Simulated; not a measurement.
## In_Ga (zinc-blende GaAs host)

These are PBE, PAW (plane waves to 420 eV) values and carry that method's errors. Cell and caveats: 64-site cell; 2×2×2 shifted k-points; start: the Ga site; no spin–orbit coupling; the functional strongly underestimates the host's gap; energies good to tenths of an eV.

Neighbours after relaxation, in Å: of the In atom: As 2.62, As 2.62, As 2.62, As 2.62.

Formation energies E_f are those of the neutral cell. Chemical conditions: As-rich (Δμ(Ga) = -0.70 eV, Δμ(In) = -0.48 eV, bounded by zinc-blende InAs; only phases computed here count, gases as isolated molecules at 0 K). Reference phases: Ga: alpha gallium, In: tetragonal indium.

```csv
charge,moment (μB),largest move off a lattice site (Å),"E_f, As-rich (eV)"
0,not spin-polarised,0.13,0.16
```
